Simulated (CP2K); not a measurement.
Input and output of a self-consistent single point for HfB₂ (P6/mmm, 3 atoms in the cell) (CP2K)

Computed with PBE, GPW, DZVP-MOLOPT-SR-GTH basis, GTH-PBE potentials (GTH_POTENTIALS) in CP2K 2026.2.

This input was run:

```
&GLOBAL
  PROJECT calc
  RUN_TYPE ENERGY_FORCE
  PRINT_LEVEL MEDIUM
&END GLOBAL
&FORCE_EVAL
  METHOD Quickstep
  STRESS_TENSOR ANALYTICAL
  &DFT
    BASIS_SET_FILE_NAME BASIS_MOLOPT
    POTENTIAL_FILE_NAME GTH_POTENTIALS
    &QS
      METHOD GPW
      EPS_DEFAULT 1E-11
    &END QS
    &MGRID
      CUTOFF 500
      REL_CUTOFF 50
      NGRIDS 5
    &END MGRID
    &SCF
      SCF_GUESS ATOMIC
      EPS_SCF 1E-7
      MAX_SCF 100
      ADDED_MOS 4
      &DIAGONALIZATION
        ALGORITHM STANDARD
      &END DIAGONALIZATION
      &MIXING
        METHOD BROYDEN_MIXING
        ALPHA 0.3
        NBUFFER 8
        BETA 1.5
      &END MIXING
      &SMEAR ON
        METHOD FERMI_DIRAC
        ELECTRONIC_TEMPERATURE [K] 1160.45
      &END SMEAR
    &END SCF
    &KPOINTS
      SCHEME MONKHORST-PACK 8 8 6
      GAMMA_CENTERED T
    &END KPOINTS
    &XC
      &XC_FUNCTIONAL PBE
      &END XC_FUNCTIONAL
    &END XC
    &PRINT
      &MO
        EIGENVALUES T
        OCCUPATION_NUMBERS T
        NDIGITS 8
        FILENAME mo
        &EACH
          QS_SCF 0
        &END EACH
        ADD_LAST NUMERIC
      &END MO
      &MULLIKEN ON
      &END MULLIKEN
    &END PRINT
  &END DFT
  &SUBSYS
    &CELL
      ABC 3.17967000 3.17967000 3.53139800
      ALPHA_BETA_GAMMA 90.00000000 90.00000000 119.99999996
      PERIODIC XYZ
    &END CELL
    &COORD
      SCALED
      Hf       0.00000000     0.00000000     0.00000000
      B        0.33333300     0.66666700     0.50000000
      B        0.66666700     0.33333300     0.50000000
    &END COORD
    &KIND Hf
      BASIS_SET DZVP-MOLOPT-SR-GTH-q12
      POTENTIAL GTH-PBE-q12
    &END KIND
    &KIND B
      BASIS_SET DZVP-MOLOPT-SR-GTH-q3
      POTENTIAL GTH-PBE-q3
    &END KIND
  &END SUBSYS
  &PRINT
    &FORCES ON
    &END FORCES
    &STRESS_TENSOR ON
    &END STRESS_TENSOR
  &END PRINT
&END FORCE_EVAL
```

Output (repeated stretches shortened):

```
 GLOBAL| Method name                                                        CP2K
 GLOBAL| Project name                                                       calc
 GLOBAL| Run type                                                   ENERGY_FORCE

 CELL| Volume [angstrom^3]:                                            30.920136
 CELL| Vector a [angstrom]:       3.180     0.000     0.000   |a| =     3.179670
 CELL| Vector b [angstrom]:      -1.590     2.754     0.000   |b| =     3.179670
 CELL| Vector c [angstrom]:       0.000     0.000     3.531   |c| =     3.531398
 CELL| Angle (b,c), alpha [degree]:                                    90.000000
 CELL| Angle (a,c), beta  [degree]:                                    90.000000
 CELL| Angle (a,b), gamma [degree]:                                   120.000000
 CELL| Numerically orthorhombic:                                              NO
 CELL| Periodicity                                                           XYZ

 DFT| Spin restricted Kohn-Sham (RKS) calculation                            RKS
 DFT| Multiplicity                                                             1
 DFT| Number of spin states                                                    1
 DFT| Charge                                                                   0
 DFT| XC density smoothing                                                  NONE
 DFT| XC derivatives                                                          PW

 QS| Method:                                                                 GPW
 QS| Density plane wave grid type                        NON-SPHERICAL FULLSPACE
 QS| Number of grid levels:                                                    5
 QS| Density cutoff [a.u.]:                                                250.0
 QS| Multi grid cutoff [a.u.]: 1) grid level                               250.0
   [... lines left out ...]
 BRILLOUIN| Wavefunction type                                            COMPLEX
 BRILLOUIN| List of Kpoints [2 Pi/Bohr]                                      196
 BRILLOUIN| Number           Weight            X              Y              Z
 BRILLOUIN|     1           0.00521       -0.37500       -0.37500       -0.33333
 BRILLOUIN|     2           0.00521       -0.37500       -0.37500       -0.16667
 BRILLOUIN|     3           0.00521       -0.37500       -0.37500        0.00000
   [... 193 lines left out ...]
 *******************************************************************************

 Extrapolation method: initial_guess

 Re-scaling the density matrix to get the right number of electrons
                  # Electrons              Trace(P)               Scaling factor
                           18                18.000                        1.000

 Number of electrons:                                                         18
 Number of occupied orbitals:                                                  9
 Number of molecular orbitals:                                                13

 Number of orbital functions:                                                 52
 Number of independent orbital functions:                                     52
 SCF WAVEFUNCTION OPTIMIZATION

  Step     Update method      Time    Convergence         Total energy    Change
     1 NoMix/Diag. 0.30E+00      -     1.82770307       -55.6807226576 -5.57E+01
     2 Broy./Diag. 0.30E+00      -     0.07474684       -55.4614383758  2.19E-01
     3 Broy./Diag. 0.30E+00      -     0.25121622       -55.3141102764  1.47E-01
     4 Broy./Diag. 0.30E+00      -     0.03079681       -55.0899298584  2.24E-01
     5 Broy./Diag. 0.30E+00      -     0.02269817       -55.0650842673  2.48E-02
     6 Broy./Diag. 0.30E+00      -     0.00335882       -55.0374439401  2.76E-02
     7 Broy./Diag. 0.30E+00      -     0.00289684       -55.0331619278  4.28E-03
   [... 9 lines left out ...]
    17 Broy./Diag. 0.30E+00      -     0.00000032       -55.0279743639  2.90E-08
    18 Broy./Diag. 0.30E+00      -     0.00000046       -55.0279743737 -9.83E-09
    19 Broy./Diag. 0.30E+00      -     0.00000014       -55.0279743633  1.04E-08
    20 Broy./Diag. 0.30E+00      -     0.00000012       -55.0279743703 -6.98E-09
    21 Broy./Diag. 0.30E+00      -     0.00000002       -55.0279743758 -5.53E-09
  *** SCF run converged in    21 steps ***

  Electronic density on regular grids:        -18.0000000001       -0.0000000001
  Core density on regular grids:               17.9999999997       -0.0000000003
  Total charge density on r-space grids:       -0.0000000004
  Total charge density g-space grids:          -0.0000000004

  Overlap energy of the core charge distribution:               0.00000003773753
  Self energy of the core charge distribution:                -84.65753870924442
  Core Hamiltonian energy:                                     19.54107253448768
  Hartree energy:                                              18.43355101196282
  Exchange-correlation energy:                                 -8.34468446421443
  Electronic entropic energy:                                  -0.00037478654481
  Fermi energy:                                                 0.44396840892007

  Total energy:                                               -55.02797437581509
  Total energy (extrapolated to T->0):                        -55.02778698254269

                     Mulliken Population Analysis

 #  Atom  Element  Kind  Atomic population                           Net charge
       1     Hf       1         11.511549                              0.488451
       2     B        2          3.244226                             -0.244226
       3     B        2          3.244225                             -0.244225
 # Total charge                             18.000000                  0.000000

 ENERGY| Total FORCE_EVAL ( QS ) energy [hartree]            -55.027974382511736

 FORCES| Atomic forces [hartree/bohr]
 FORCES|   Atom     x               y               z               |f|
 FORCES|      1 -6.06938114E-12  3.03157292E-09 -5.54559915E-14   3.03157900E-09
 FORCES|      2  3.31985920E-06 -1.92050036E-06 -3.42362113E-15   3.83533398E-06
 FORCES|      3 -3.32304493E-06  1.93264469E-06 -2.93571938E-16   3.84418302E-06
 FORCES| Sum    -3.19180267E-09  1.51759002E-08 -5.91731845E-14
 FORCES| Total atomic force                                       1.55079190E-08

 STRESS| Analytical stress tensor [bar]
 STRESS|                        x                   y                   z
 STRESS|      x       -9.37224955664E+04  -1.61909515133E+00  -2.09352110431E-09
 STRESS|      y       -1.61909515133E+00  -9.37243620817E+04  -2.35664423523E-08
 STRESS|      z       -2.09352110431E-09  -2.35664423523E-08  -9.75778446367E+04
 STRESS| 1/3 Trace                                            -9.50082340949E+04
```

The run converged in 21 iterations.

The starting cell comes from a database of computed structures (which also holds hypothetical and non-ambient phases and stackings), without a prior relaxation at this level. Its lattice was rescaled by a random factor within 2.5 % of one. Values carry the incompleteness of an atom-centred basis. With a pressure of about -10 GPa the cell is away from its equilibrium volume at this level.

Cost on one core of a shared machine: roughly 70 s.
